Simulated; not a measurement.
# A computed series for CaS: response to strain

Consider CaS in the rock salt structure (space group Fm-3m, No. 225; a = 5.712 Å). Axes: x, y, z lie along the cube axes.

Strains are applied to the cell and any free atomic positions relax; under biaxial strain the out-of-plane vector relaxes too.

All numbers come from PBE, no spin-orbit coupling.

Notes on the quantities. energy relative to the base: free energy F.

| biaxial strain, plane normal [001], relaxed out of plane (%) | energy relative to the base (meV/atom) |
|---|---|
| -3 | 20.3 |
| -2.5 | 13.8 |
| -2 | 8.6 |
| -1.5 | 4.8 |
| -1 | 2.1 |
| -0.5 | ? |
| 0 | 0.0 |

Task: Fit ΔE = Aε² + Bε³ (ε in %) to the rows shown and predict the withheld row.

Result: Least squares on the printed values gives A = 1.98 and B = -0.093 meV/atom (largest residual 0.0 meV/atom); this predicts 0.5 meV/atom, and the run gives 0.5 meV/atom, in agreement.

Stability against distortions was not tested.
